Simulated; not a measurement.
CdSe in the zinc blende type, held in plane at the (110) lattices named and relaxed along the normal. Left out are strains over 5 % and unequal in-plane strains.

Levels used, each named beside its values: PBE (plane waves to 420 eV, PAW); r2SCAN (plane waves to 500 eV, PAW); PBE with spin-orbit coupling (plane waves to 420 eV, PAW); HSE06 (plane waves to 420 eV, PAW); HSE06 with spin-orbit coupling (plane waves to 420 eV, PAW). Geometries and values that name no level are of the first. Values not marked SOC have no spin–orbit coupling. HSE06 ran on meshes of its own (5×4×5, 4×3×4, 5×3×5); its edges and gaps are taken over the mesh and over extra points off it, mostly where PBE has its edges.

```csv
in-plane lattice of,in-plane strain (%),strain along the normal (%)
CdS,-4.360,4.48
InP,-3.800,3.92
HgS,-3.280,3.33
MgSe,-3.240,withheld
HgSe,1.060,-0.92
```

Question: Fit y = a + b x to the rows shown by least squares, with x the second column and y the third, and predict the withheld row.

Answer: The fit gives a = 0.125 and b = -0.993, with a root-mean-square miss of 0.031 on the rows shown. At x = -3.240 it predicts 3.34; the run gives 3.26, a miss of +0.08.
